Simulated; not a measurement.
Cubic perovskite PbTiO3 (cubic high-temperature phase), treated with r²SCAN (plane waves, PAW).

Settings: plane-wave cutoff 560 eV, 8×8×8 k mesh, Fermi–Dirac smearing 0.01 eV, no spin polarisation, scalar-relativistic PAW data made under PBE.

A third-order Birch–Murnaghan fit to the energies gives V0 = 12.186 Å³/atom, B0 = 193 GPa, B′ = 4.4.

```csv
V (Å³/atom),P (GPa)
11.455,(withheld)
11.699,8.61
11.942,4.07
12.186,0.00
12.430,-3.65
12.673,-6.93
12.917,(withheld)
```

Question: Estimate the withheld pressures from this fit; the answers are the runs' own values.

Answer: 
- 11.455, P (GPa): 13.67
- 12.917, P (GPa): -9.87

The formula P = (3/2) B0 (x^(7/3) − x^(5/3)) [1 + (3/4)(B′ − 4)(x^(2/3) − 1)] with x = V0/V meets the computed pressures within 0.03 GPa when these rounded values are put in.

Measured, for comparison: equilibrium volume per atom 12.14 Å³/atom (0 K, cubic phase extrapolated to 0 K; as tabulated in Bilc et al. (2008), arXiv:0805.0753). Computed less measured: equilibrium volume per atom +0.4 %.

Note: the relaxation could not lower the start's symmetry, so the cell can be a saddle point above a distorted one.

Spin–orbit coupling is not included; it can shift volumes and moduli of such heavy elements.
